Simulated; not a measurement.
For BeS (model structure, started from the CsCl type, Pm-3m, No. 221, 2 atoms in the cell), PBE-D3(BJ) (plane waves, PAW) gives:

- lattice parameter a = 2.875 Å
- enthalpy of formation = 0.382 eV/atom

Q: What does r²SCAN (plane waves, PAW) give for the same quantities?

A: 
- lattice constant a: 2.942 Å (increases by 2.3 %)
- formation enthalpy: 0.492 eV/atom (grows by 0.110 eV/atom)

Changes are worked out from the printed values.

Unless a cell is named, each level is at its own relaxed cell (PBE-D3(BJ) 11.89, r²SCAN 12.74 Å³/atom).

The program's density-functional and Hartree–Fock values are scalar-relativistic unless marked +SOC, with PAW data made under PBE.

A model structure was made by putting elements into a prototype or built by hand; it is no filed structure, need not be a known phase, and can be a saddle point held by its symmetry.
